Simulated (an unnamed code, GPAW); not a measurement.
A GPAW input for a self-consistent single point of Rb3Zn (I4/mmm, 4 atoms in the cell) (DFT LDA (Perdew-Wang 92), plane waves, GPAW PAW datasets LDA (gpaw-data 1.0.1)):

```python
from ase import Atoms
from ase.units import GPa
from gpaw import GPAW, PW

atoms = Atoms(['Rb', 'Rb', 'Rb', 'Zn'],
              cell=[[-3.139690, 3.139690, 6.317535],
                    [3.139690, -3.139690, 6.317535],
                    [3.139690, 3.139690, -6.317535]],
              positions=[[0.000000, 3.139690, 3.158768],
                         [3.139690, 0.000000, 3.158768],
                         [0.000000, 0.000000, 6.317535],
                         [0.000000, 0.000000, 0.000000]],
              pbc=True)

calc = GPAW(mode=PW(800),
            xc='LDA',
            kpts=(5, 5, 5),
            occupations={'name': 'methfessel-paxton', 'width': 0.272, 'order': 0},
            nbands=-10,
            convergence={'density': 1e-05, 'energy': 1e-05},
            symmetry={'symmorphic': False, 'tolerance': 0.0005},
            maxiter=150)

atoms.calc = calc

energy = atoms.get_potential_energy()
print('Energy (eV):', round(energy, 6))
forces = atoms.get_forces()
print('Forces (eV/Ang):')
print(forces.round(5))
stress = atoms.get_stress()
print('Stress (GPa, Voigt):', (stress / GPa).round(4))
```

### Question
Give the unnamed-code input for the same structure, mesh, smearing and functional.

### Answer
This is the input that was run; spellings and numerical settings could be chosen otherwise.

Unnamed-code input:
```yaml
# Rb3Zn
crystal:
  lattice:
    - [-3.13969000, 3.13969000, 6.31753500]
    - [3.13969000, -3.13969000, 6.31753500]
    - [3.13969000, 3.13969000, -6.31753500]
  atoms:
    - { symbol: Rb, position: [0.75000000, 0.25000000, 0.50000000] }
    - { symbol: Rb, position: [0.25000000, 0.75000000, 0.50000000] }
    - { symbol: Rb, position: [0.50000000, 0.50000000, 0.00000000] }
    - { symbol: Zn, position: [0.00000000, 0.00000000, 0.00000000] }
basis:
  ecutwfc: 30.9 Ry
kpoints:
  mp_grid: { grid: [5, 5, 5] }
hamiltonian:
  xc: lda
  pseudopotentials: { paw: { folder: ./paw }, kind: paw }
scf:
  occupations: { method: gaussian, width: 0.02 Ry }
output:
  forces: true
  eigenvalues: true
  stress: true
```

Basis, cutoffs, solver keys and any potentials are the target program's own. This input uses DFT, LDA (PW92), plane waves, PAW files made with PBE. LDA parametrisations can differ slightly between programs. The width in Ry is rounded to four decimals. Both were run: pressure -0.70 GPa in GPAW and -0.69 in the unnamed code. The unnamed code's pressure is the one without its finite-basis correction.

On the unnamed code: the starting cell comes from a database of computed structures (which also holds hypothetical and non-ambient phases and stackings), without a prior relaxation at this level.

On GPAW: the starting cell comes from a database of computed structures (which also holds hypothetical and non-ambient phases and stackings), without a prior relaxation at this level.
